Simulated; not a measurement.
Base system: Hf in the hcp (Mg type) structure (space group P6_3/mmc, No. 194; a = 3.204 Å, c = 5.073 Å; relaxed with 0.1 eV smearing). Axes: x lies along a and z along c of the hexagonal cell.

Level of theory: PBE, no SOC.

Before the change:

| Item | Result |
|---|---|
| Shortest interatomic distance | 5.932 bohr |

It is then changed as follows: the cell is stretched by 1.00 % along x with no lateral relaxation; the atoms relax in the strained cell.

Task: How does this affect the energy relative to the base, stress and shortest interatomic distance?

Result: The energy goes up by 1.2 meV/atom; the stress (xx, yy, zz, yz, xz, xy; compression positive) amounts to (-1.7, -0.7, -0.7, 0.0, 0.0, 0.0) GPa; the shortest interatomic distance goes up by 0.008 bohr (5.932 bohr → 5.940 bohr).

Stability against distortions was not tested. All final runs are without spin polarisation.
